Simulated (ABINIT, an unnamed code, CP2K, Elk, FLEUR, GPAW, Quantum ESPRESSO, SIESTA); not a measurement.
## BaSnO3 (Pm-3m, 5 atoms in the cell) computed with different codes at matched settings

Self-consistent single point.

```
BaSnO3
1.0
    4.14223     0.00000     0.00000
    0.00000     4.14223     0.00000
    0.00000     0.00000     4.14223
Ba Sn O
1 1 3
Direct
  0.50000   0.50000   0.50000
  0.00000   0.00000   0.00000
  0.00000   0.50000   0.00000
  0.50000   0.00000   0.00000
  0.00000   0.00000   0.50000
```

All programs got the same cell, k-point mesh and kind of occupations (in the unnamed code's words: kpoints.mp_grid.grid = 4 4 4; scf.occupations.method = fermi_dirac; scf.occupations.width = 0.05 eV); potentials, basis and cutoffs are each program's usual ones.

```tsv
code	model	pressure (GPa)	gap on the mesh (eV)	k-points	cutoff
ABINIT	PBE, norm-conserving pseudopotentials (PseudoDojo nc-sr-05 PBE standard)	3.16	0.755	10	42 Ha
FLEUR	PBE, all-electron FLAPW (FLEUR), scalar-relativistic valence	–	0.751	10	Kmax 4.5 1/bohr
Elk	PBE, all-electron FP-LAPW, Elk's shipped species files, APW+lo basis with extra local orbitals	–	0.772	10	rgkmax 8
Quantum ESPRESSO	PBE, GBRV 1.5 ultrasoft (PBE) pseudopotentials	4.18	0.753	10	40 Ry
unnamed code	PBE, PAW files	3.11	0.772	10	default
GPAW	PBE, GPAW PAW datasets PBE (gpaw-data 1.0.1)	–	0.774	10	950 eV
CP2K	PBE, GPW, DZVP-MOLOPT-SR-GTH basis, GTH-PBE potentials (GTH_POTENTIALS)	7.13	0.462	36	grid 500 Ry
SIESTA	GGA PBE, numerical atomic orbitals DZP, PseudoDojo PBE standard norm-conserving potentials (rewritten from UPF to PSML)	6.72	0.337	44	grid 400 Ry
```

A dash marks a value that a program does not give, or that is left out as unsure.

Gaps are read on the mesh.

The spread over the programs that give each value: pressure within 4.02 GPa; gap on the mesh within 0.437 eV.

The starting cell comes from a database of computed structures (which also holds hypothetical and non-ambient phases and stackings), without a prior relaxation at this level. Its lattice was rescaled by a random factor within 2.5 % of one. On the unnamed code's run: In the base run, with a pressure of about 3 GPa the cell is away from its equilibrium volume at this level.

Task: Why do the programs differ, and what cannot be compared?

Result: Differences of this kind can come from the potentials, where these differ, and from what each basis and cutoff leave unconverged. The valence holds different numbers of electrons (ABINIT 42, FLEUR 42, Quantum ESPRESSO 42, the unnamed code 42, GPAW 42, CP2K 32, SIESTA 42). The zero of total energies and Fermi levels follows the potentials and each program's conventions, so they are not compared here. CP2K and SIESTA use small atom-centred bases, whose incompleteness enters pressures, forces and empty levels differently from a plane-wave cutoff. FLEUR and Elk treat all electrons, but the usual bases taken here (sphere radii, linearisation, local orbitals, empty states) were not tested for convergence, so the values are no reference for the others. The unnamed code's pressure is given at a fixed set of plane waves, as the other plane-wave codes print theirs; with its correction for the finite basis it is 3.42 GPa (the shift of 0.31 GPa shows how far the cutoff is from converged). The pressure of GPAW is left out: its cutoff lies under the one at which its stress was checked. The programs reduce the same mesh by symmetry to different extents, which changes the work and not the result. In the pressure, Quantum ESPRESSO (by 1.02), CP2K (by 3.97) and SIESTA (by 3.56) lie more than 1 GPa from the median of the plane-wave programs. In the gap, CP2K (by 0.302) and SIESTA (by 0.426) lie more than 0.12 eV from the median of the plane-wave programs.

Keys are those of the unnamed code.
